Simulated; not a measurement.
## Si on the (100) surface of germanium (p(2x2) alternately buckled dimers; a constructed slab, bottom: dihydride, held), one in a cell of 66 Å², started at the site 'hollow Ge-Ge-Ge over Ge at depth 3.0 Å'

Calculation: PBE (plane waves to 420 eV, PAW).

Model: 41-atom slab, 11.3 Å thick at the start with caps and adatoms under the adsorbate (thin: gaps and levels are the slab's own), 3x3x1 mesh, Fermi-Dirac 0.01 eV, dipole correction, 24 atoms held, the rest relaxed; no symmetry held; spin-polarised, no spin-orbit, no U, no dispersion correction. The starting moment vanished. At the end it is bonded to 4 Ge. In PBE this state lies 0.64 eV over the lowest of the starts that converged ('over Ge at depth 1.6 Å').

* **energy of the end state, in which the adsorbate ended below the top plane of the host, against an atom in bulk silicon (not a free atom)**: 1.60 eV
* **change of the step from the bottom to the top vacuum level, against the clean slab**: 0.065 eV
* **energy released by relaxation**: 0.88 eV
* **height of the binding atom over the mean of the host atoms within 0.3 Å of the top one**: -0.774 Å
* **magnetic moment of the cell**: 0.00 μB
* **largest move of a host atom**: 1.29 Å
* **caution**: the clean host was not checked against rearrangement in a larger or rattled cell
* **caution**: the host itself rearranges in this cell, so the energy holds part of a reconstruction
* **note**: in the relaxation the adsorbate left its starting site by 0.8 Å
* **cost**: around 5 core-hours (rough)

A negative adsorption energy means that the adsorbate is more stable on the surface than in its reference.
